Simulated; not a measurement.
The reference is Mn₃GeN in the anti-perovskite structure (space group Pm-3m, No. 221; run as a ferromagnet, which settled in a low-moment state; the real compound is an antiferromagnet).

```yaml
crystal:
  lattice:
    - [3.71617, 0.00000, 0.00000]
    - [0.00000, 3.71617, 0.00000]
    - [0.00000, 0.00000, 3.71617]
  atoms:
    - { symbol: Ge, position: [0.00000, 0.00000, 0.00000] }
    - { symbol: N, position: [0.50000, 0.50000, 0.50000] }
    - { symbol: Mn, position: [0.00000, 0.50000, 0.50000] }
    - { symbol: Mn, position: [0.50000, 0.50000, 0.00000] }
    - { symbol: Mn, position: [0.50000, 0.00000, 0.50000] }
```

All numbers come from PBEsol, PAW, 420 eV (no SOC).

Base values:

* **Largest site moment**: 0.65 μB
* **Magnetic state**: ferromagnetic
* **Lattice parameter a**: 3.716 Å

Perturbation: a hydrostatic pressure of 3 GPa.

Problem. What happens to the largest site moment, magnetic state and lattice parameter a?

Solution. The largest site moment hardly moves (0.65 μB against 0.63 μB); the magnetic state stays ferromagnetic; the lattice parameter a decreases by 0.0135 Å to 3.703 Å.

Antiferromagnetic orders were not run, so these values describe the ferromagnetic model and not the real material's ground state. Load acts through the strain it causes; cell and atoms are relaxed under it. Stability against distortions was not tested.
